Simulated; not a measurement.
**RuAl: strain along the normal**

RuAl (CsCl type, Pm-3m, 12.895 Å³/atom at rest) under an equal strain ε in the (111) plane with the normal axis free, as in a coherent film. LDA in a plane-wave DFT program (PAW, default set), 420 eV, 19×19×19 Γ-centred mesh, Fermi-Dirac smearing 0.10 eV; ions are relaxed within the symmetry of each cell.

Here s stands for strain and y for normal strain.

| strain (%) | normal strain (%) |
|---|---|
| -1.25 | 0.89 |
| -0.83 | 0.57 |
| -0.42 | 0.28 |
| 0.00 | 0.00 |
| 0.42 | -0.27 |
| 0.83 | -0.52 |
| 1.25 | -0.77 |
| 2.50 | ? |

Problem. Using a straight line, estimate the missing y at s = 2.50 from the other rows, showing the fit.

Solution. Means: s 0, y 0.026. About the means, the sum of products is -3.2107 and the sum of squares of s is 4.8556; the slope is their ratio. Least squares gives y = 0.026 - 0.6612·s. Residuals (row less fit): 0.037, -0.005, -0.024, -0.026, -0.018, 0.003, 0.030; standard error 0.028 (degrees of freedom: 5). The slope, -0.66 ± 0.01, is the elastic response of the normal axis. At the withheld row, y = 0.026 - 0.6612 × 2.50 = -1.627%. The calculation gives -1.45%, 0.177% above the prediction (7.6 % of the range of y in the table). The row lies outside the fitted rows, so this is an extrapolation. From the scatter of the fitted rows alone, a prediction at this place has a standard error of 0.044%, so the miss is 4.0 times that.

One order more, fitted to all 13 runs of the series, follows each within 0.01, so the miss is the next term of a smooth law. In a metal these values are sensitive to mesh and smearing; energies are taken to zero smearing, stresses follow the free energy. Rows are the converged runs of the series near zero and its far end; series whose fitted rows scatter by over a few per cent of the range, as at a crossing or softening among them, aren't shown in this form. Most that stay on the fit to the last digits aren't either.
